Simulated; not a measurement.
Nb2O5: response to strain

Start from Nb2O5 (space group C2/m, No. 12; a cell from a computed database, its experimental status unchecked).

```
CELL_PARAMETERS angstrom
      6.48661    -1.92222     0.00000
      6.48661     1.92222     0.00000
     -0.04523     0.00000     4.02868
ATOMIC_POSITIONS crystal
  Nb 0.85385 0.85385 0.93223
  Nb 0.14615 0.14615 0.06777
  O  0.85233 0.85233 0.49103
  O  0.14767 0.14767 0.50897
  O  0.00000 0.00000 0.00000
  O  0.68464 0.68464 0.00387
  O  0.31536 0.31536 0.99613
```

Cartesian axes are those of the cell as printed.

Strains are applied to the cell and any free atomic positions relax; under biaxial strain the out-of-plane vector relaxes too.

The values are results of PBE, PAW, 420 eV (spin-orbit coupling left out), earlier PAW set, not measurements.

```tsv
case	smallest direct gap	volume per atom	band gap	gap character
base	2.93 eV	14.35 Å³	2.35 eV	indirect, L₂ → Y₂
biaxial strain −3.01 %, plane normal [001], relaxed out of plane	3.22 eV	13.94 Å³	2.55 eV	indirect, M₂ → Y₂
biaxial strain −0.98 %, plane normal [001], relaxed out of plane	3.03 eV	14.19 Å³	2.46 eV	indirect, L₂ → Y₂
isotropic strain −1.30 %	3.01 eV	13.80 Å³	2.32 eV	indirect, L₂ → Y₂
isotropic strain −0.98 %	2.99 eV	13.93 Å³	2.33 eV	indirect, L₂ → Y₂
isotropic strain −0.55 %	2.96 eV	14.12 Å³	2.34 eV	indirect, L₂ → Y₂
uniaxial strain ε_yy = −0.19 %	2.93 eV	14.32 Å³	2.36 eV	indirect, L₂ → Y₂
uniaxial strain ε_zz = −1.79 %	2.89 eV	14.10 Å³	2.20 eV	indirect, L₂ → Y₂
```

Gaps are Kohn–Sham eigenvalue differences; semilocal functionals usually give less than the measured gap. No phonon test of stability was made.
